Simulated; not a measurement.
**Co: uniaxial strain ε_yy = −0.65 %**

The parent structure is Co in the hcp (Mg type) structure (space group P6_3/mmc, No. 194; a = 2.456 Å, c = 3.972 Å; ferromagnetic; relaxed with 0.1 eV smearing). Axes: x lies along a and z along c of the hexagonal cell.

Perturbation: uniaxial strain ε_yy = −0.65 %, all other strain components held at zero; the atoms relax in the strained cell.

All numbers come from PBEsol (PAW; 420 eV plane waves; without spin-orbit coupling), earlier PAW set. Settings: 27×27×15 k-points, 0.1 eV Fermi–Dirac smearing.

```csv
quantity,base,changed,shift
space group,P6_3/mmc (No. 194),Cmcm (No. 63),–
shortest interatomic distance,2.440 Å,2.437 Å,-0.003 Å
energy relative to the base (free energy F),0 meV/atom,+0.6 meV/atom,+0.6 meV/atom
band gap,zero,zero,–
magnetic state,ferromagnetic,ferromagnetic,–
largest site moment,1.63 μB,1.62 μB,-0.01 μB
"stress (xx, yy, zz, yz, xz, xy; compression positive)",–,"(1.3, 2.7, 0.8, 0.0, 0.0, 0.0) GPa",–
```

The magnetic state is the one reached from the starting moments; the real material's order can differ, and small cells can't hold many antiferromagnetic ones. No phonon test of stability was made. The base started in P-3m1 and relaxed to P6_3/mmc at this level.
